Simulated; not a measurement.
Functionals compared on the (110) surface of CoSi in its 1x1 cell (cut with top plane Si, bottom plane Si), outermost plane spacing 0.40 Å in the ideal cut (one of several cuts of this face), with 2 Si a cell over the bulk's ratio, in the program (plane waves, PAW). The structure was relaxed with PBE; the other rows are single points on it. Cutoff 420 eV (500 eV for r2SCAN).

Model: 26-atom slab, Co12Si14, 9.8 Å thick at the start (thin: gaps and levels are the slab's own), 9x6x1 mesh, Fermi-Dirac 0.1 eV, dipole correction, all atoms relaxed; start symmetry kept, larger cells not searched; no spin (magnetic order not tried), no spin-orbit, no U. These notes are the PBE run's.

| functional | work function of the top face (eV) | rough cost of the single point |
|---|---|---|
| PBE | 4.74 | – |
| LDA | [?] | very roughly 7 core-minutes |
| PBEsol | 4.79 | around 7 core-minutes (rough) |
| RPBE | 4.68 | about 6 core-minutes (a rough figure) |
| r2SCAN | 4.85 | very roughly 13 core-minutes |

Task: Some entries are withheld; supply them.

Result: 
- LDA, work function of the top face (eV): 4.93

The program is an electronic-structure code.
